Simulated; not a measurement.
Step by step: energy change on adding K to slab B from K (bcc)

Subject: the energy change on adding K to slab B from K (bcc). Reaction: cell B + K (bcc) → cell A. The sign is products less reactants.

A: a slab of Ag (fcc, Fm-3m) cut along (110), 29 atoms, rectangular cell of 8.30 × 5.87 Å (48.7 Å²), symmetry Pmm2 within 0.02 Å, 10.8 Å thick under 16 Å of vacuum, in-plane vectors held at the crystal's; planes from bottom to top: Ag4 × 7 | K, its two faces unlike (dipole correction applied); added, foreign or displaced atoms, above the top plane: K bound to 5 Ag at 3.40–3.51 Å; against B it holds K more, on a cell with four atoms a plane. Spin state of A with PBE: run without spin.

B: a slab of Ag (fcc, Fm-3m) cut along (110), 28 atoms, rectangular cell of 8.30 × 5.87 Å (48.7 Å²), symmetry Pmmm within 0.02 Å, 8.6 Å thick under 16 Å of vacuum, in-plane vectors held at the crystal's; planes from bottom to top: Ag4 × 7; all atoms within 0.5 Å of the crystal's sites, so no reconstruction; spin state with PBE: run without spin.

Setting: static, neutral cells (PAW) whose structures rest at the PBE level. The program runs with its default PAW set. Larger cells are relaxed from a start prepared with the learned potential CHGNet, on a coarser mesh till forces fall under 0.03 eV/Å, which some starts already meet. A dispersion term (D3(BJ), or D4 for r2SCAN) was computed beside these levels and is taken off wherever the name lacks it. Cell A has symmetry Pmm2 within 0.02 Å and got no random move, so less symmetric positions, which may lie lower, weren't tried.

Total energies of the cells in eV, at zero smearing width. They compare only within one column; the weights balance every element.

```json
[
 {"cell": "A: Ag(110) slab with K", "atoms": "29", "weight": "+1", "PBE": "-214068.70354"},
 {"cell": "B: Ag(110) slab", "atoms": "28", "weight": "−1", "PBE": "-212530.12977"},
 {"cell": "K (bcc)", "atoms": "1", "weight": "−1", "PBE": "-1537.78405"}
]
```

PBE: (-214068.70354) − (-212530.12977) − (-1537.78405) = -0.790 eV.

What follows from the PBE value: Per mole of the reaction as written, -0.790 eV × 96.485 = -76.2 kJ.
